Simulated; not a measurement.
## Harmonic thermodynamics of KCl in the rock salt structure

Per mole of formula units at the relaxed static volume; finite displacements on a 6×6×6 mesh, PBEsol, k mesh 6×6×6; sums on an interpolated 12×12×12 mesh.  Zero-point energy 4.08 kJ/mol.

| T (K) | F_vib (kJ/mol) | S (J/mol/K) | C_V (J/mol/K) |
|---|---|---|---|
| 100 | 2.76 | 33.7 | 39.7 |
| 150 | 0.62 | 51.0 | 44.9 |
| 200 | -2.28 | 64.2 | 47.0 |
| 250 | -5.77 | 74.9 | 48.0 |
| 300 | -9.73 | 83.7 | 48.6 |
| 400 | -18.84 | 97.7 | 49.1 |
| 600 | -40.51 | 117.7 | 49.5 |
| 800 | … | … | … |
| 1000 | -93.10 | 143.1 | 49.8 |

### Question
What belongs in the gaps?

### Answer

- 800, F_vib (kJ/mol): -65.55
- 800, S (J/mol/K): 132.0
- 800, C_V (J/mol/K): 49.7

The crystal is held in this phase throughout; melting and phase transitions are not modelled.

The PAW data sets were generated under PBE and serve the other functionals too.
